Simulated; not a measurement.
A self-consistent single point of CaAg2Ge2 (I4mm, 5 atoms in the cell) with the unnamed code.

Method: LDA (PW92), default PAW files made with PBE (plane waves; the unnamed code).

```
Ca(AgGe)2
1.0
   -2.14959     2.14959     5.42914
    2.14959    -2.14959     5.42914
    2.14959     2.14959    -5.42914
Ca Ag Ge
1 2 2
Direct
  0.00460   0.00460   0.00000
  0.25000   0.75000   0.50000
  0.75000   0.25000   0.50000
  0.39031   0.39031   0.00000
  0.60969   0.60969   0.00000
```

Reference input (self-consistent single point, DFT, LDA (PW92), plane waves, default PAW files made with PBE): basis.ecutwfc = 420 eV; kpoints.mp_grid.grid = 5 5 5; hamiltonian.xc = lda; hamiltonian.pseudopotentials = {kind: paw} (the program's default PAW files); scf.occupations.method = gaussian; scf.occupations.width = 0.1 eV. This run's input differs from it in these lines:

Unnamed-code input:
```diff
@@ -13,3 +13,3 @@
 basis:
-  ecutwfc: 420.0
+  ecutwfc: 170.0
 kpoints:
```

Output, abridged:

```
SCF iter   1: F=—  HF=-25033.235821 eV  |F-HF|=—  |Δ(HF+E_count)|=         —  Δρ=2.35e-1  dr2=3.42e1  ethr=1.77e-3  ⟨swp⟩=6.2  Hψ=3012  notcnv=0  defer=4
all-band conjugate gradients solve this SCF's bands
preconditioner: auto → LDOS
SCF iter   2: F=—  HF=-25016.043010 eV  |F-HF|=—  |Δ(HF+E_count)|=    1.72e1  Δρ=1.31e-1  dr2=1.71e1  ethr=1.77e-3  ⟨swp⟩=4.0  Hψ=2597  notcnv=0  defer=57
   [... lines left out ...]
SCF iter   6: F=—  HF=-25006.715580 eV  |F-HF|=—  |Δ(HF+E_count)|=   2.84e-4  Δρ=2.10e-4  dr2=5.46e-5  ethr=1.65e-6  ⟨swp⟩=2.2  Hψ=1170  notcnv=0  defer=54
SCF iter   7: F=—  HF=-25006.715525 eV  |F-HF|=—  |Δ(HF+E_count)|=   5.47e-5  Δρ=5.27e-5  dr2=4.55e-6  ethr=7.18e-8  ⟨swp⟩=2.0  Hψ=1318  notcnv=0  defer=54
SCF iter   8: F=—  HF=-25006.715524 eV  |F-HF|=—  |Δ(HF+E_count)|=   7.67e-7  Δρ=1.60e-5  dr2=8.60e-7  ethr=5.99e-9  ⟨swp⟩=2.0  Hψ=1054  notcnv=0  defer=54
SCF iter   9: F=-25006.715524 eV  HF=-25006.715524 eV  |F-HF|=4.13e-9  |Δ(HF+E_count)|=   2.10e-7  Δρ=4.12e-6  dr2=1.65e-8  ethr=1.32e-10  ⟨swp⟩=7.2  Hψ=3307  notcnv=0
SCF 1 converged in 9 iterations: F = -25006.715524 eV  dr2 = 1.65e-8
Free energy (F): -25006.715524 eV
Internal energy: -25006.698569 eV  (E = F + TS)
E sigma→0 (E₀):  -25006.707047 eV
Entropy (-TS):   -0.016955 eV (-3.391 meV/atom)
Fermi energy:    11.687916 eV
--- Forces (eV/Å), atoms counted from 1 ---
  atom   1  Ca    -0.00000000    -0.00000000    -0.19030617
  atom   2  Ag    -0.00000000     0.00000000     0.10972060
  atom   3  Ag     0.00000000     0.00000000     0.10972060
  atom   4  Ge    -0.00000000     0.00000000    -1.41289329
  atom   5  Ge     0.00000000     0.00000000     1.38384049
--- Stress (GPa, compression-positive) ---
      -10.988704       0.000000      -0.000000
        0.000000     -10.988704       0.000000
       -0.000000       0.000000      -0.601513
  P = ⅓ Tr σ = -7.5263 GPa (-75.263 kbar)
  The stress holds the Pulay correction. Without it, at fixed plane waves, as pw.x and ABINIT print it: P = -731.1641 GPa
```

The run converged in 9 iterations. Against the reference run the free energy rises by 23.1 eV/atom, the pressure goes from -4.01 to -7.53 GPa and the largest force goes from 0.296 to 1.413 eV/Å.

The starting cell comes from a database of computed structures (which also holds hypothetical and non-ambient phases and stackings), without a prior relaxation at this level. Its lattice was rescaled by up to half a per cent. The Ca atom was moved a little off its site along the c axis on purpose, which lowers the space group from I4/mmm to I4mm. The forces above 1 eV/Å come mostly from the low cutoff, not from the geometry: at 420 eV the largest is 0.296 eV/Å. The unnamed code's pressure includes its estimate of the finite-basis (Pulay) stress. Without the estimate this run gives -731.16 GPa. The cutoff lies below the one recommended for these files.
